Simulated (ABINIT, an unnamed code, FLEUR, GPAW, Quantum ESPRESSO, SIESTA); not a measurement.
## Code comparison for NaPt2 (Fd-3m, 6 atoms in the cell)

Self-consistent single point, at a second geometry (lattice scaled by 0.98). First geometry:

```
CELL_PARAMETERS angstrom
      0.00000     3.75235     3.75235
      3.75235     0.00000     3.75235
      3.75235     3.75235     0.00000
ATOMIC_POSITIONS crystal
  Na 0.50000 0.50000 0.50000
  Na 0.75000 0.75000 0.75000
  Pt 0.12500 0.12500 0.12500
  Pt 0.62500 0.12500 0.12500
  Pt 0.12500 0.12500 0.62500
  Pt 0.12500 0.62500 0.12500
```

Shared settings, as the unnamed code writes them: kpoints.mp_grid.grid = 8 8 8; scf.occupations.method = fermi_dirac; scf.occupations.width = 0.1 eV. Potentials and cutoffs stand in the table.

```
code                                                                                                                                 model  ΔF from the first geometry (meV/atom)  pressure (GPa)           cutoff
----------------  ------------------------------------------------------------------------------------------------------------------------  -------------------------------------  --------------  ---------------
ABINIT                                                                                                  LDA (PW92), PAW (JTH v2.0 LDA PAW)                                   -2.0            4.32            60 Ry
GPAW                                                                         LDA (Perdew-Wang 92), GPAW PAW datasets LDA (gpaw-data 1.0.1)                                   -9.6            3.15           850 eV
FLEUR                                                         LDA (Perdew-Zunger), all-electron FLAPW (FLEUR), scalar-relativistic valence                                   -3.0               –  Kmax 4.3 1/bohr
unnamed                                                                                                LDA (PW92), PAW files made with PBE                                   -6.5            3.76           420 eV
Quantum ESPRESSO                                                                       LDA (PZ), GBRV 1.5 ultrasoft (LDA) pseudopotentials                                   -6.1            3.24            40 Ry
SIESTA            LDA PW92, numerical atomic orbitals DZP, PseudoDojo LDA standard norm-conserving potentials (rewritten from UPF to PSML)                                   -5.2            3.93      grid 300 Ry
```

For Quantum ESPRESSO (by 0.6 GPa) the energy change implies a higher mean pressure, against the two pressures, than for the other programs: a sign of finite-basis (Pulay) stress.

A dash marks a value that a program does not give, or that is left out as unsure.

On the unnamed code's run: spin-orbit coupling is off. Spin polarisation is off.

The spread over the programs that give each value: ΔF from the first geometry within 7.6 meV/atom; pressure within 1.17 GPa.

SIESTA uses small atom-centred bases, whose incompleteness enters pressures, forces and empty levels differently from a plane-wave cutoff. FLEUR treats all electrons, but the usual bases taken here (sphere radii, linearisation, local orbitals, empty states) were not tested for convergence, so the values are no reference for the others. The unnamed code's pressure is given at a fixed set of plane waves, as the other plane-wave codes print theirs; with its correction for the finite basis it is 3.80 GPa. The same LDA comes in different parametrisations, which differ slightly.

The starting cell comes from a database of computed structures (which also holds hypothetical and non-ambient phases and stackings), without a prior relaxation at this level. For this run, on top of that: lattice scaled by 0.98.

Keys are those of the unnamed code.
